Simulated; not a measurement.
Take TiAl (space group P4/mmm, No. 123; a = 2.8127 Å, c = 4.0619 Å; relaxed with 0.1 eV smearing) as the base. Axes: x, y, z lie along a, b, c of the conventional cell.

All numbers come from an electronic-structure code, r2SCAN, PAW, cutoff 500 eV, without spin-orbit coupling, earlier PAW set.

Before the change:

The shortest interatomic distance comes out as 2.813 Å.

It is then changed as follows: biaxial strain −4.26 %, plane normal [001], relaxed out of plane (Cartesian); in-plane vectors clamped, the third vector and the atoms free.

Task: What happens to the out-of-plane strain?

Result: The out-of-plane strain comes out as +4.05 %.

Task: Predict the new in-plane stress.

Result: The mean in-plane stress (compression positive) is +9.3 GPa.

Stability against distortions was not tested. All final runs are without spin polarisation.
